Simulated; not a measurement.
Consider a (111) superlattice of 1 double layers of ZnS and 2 of ZnSe (both in the zinc blende type), in-plane lattice that of ZnS; the cell holds Zn3S1Se2.

Method: PBE (plane waves to 420 eV, PAW). Scalar-relativistic, without spin–orbit coupling; PBE gaps are too small against experiment. Its k-point mesh 9×9×3, Fermi–Dirac width 0.01 eV.

Predict its period and gap.


- period: 9.98 Å
- in-plane lattice vector: 3.849 Å
- strain of bulk ZnSe held on this lattice, in plane and along the normal: -5.04 %, then +3.24 %
- PBE gap of the superlattice over the mesh and listed points off it: 1.24 eV
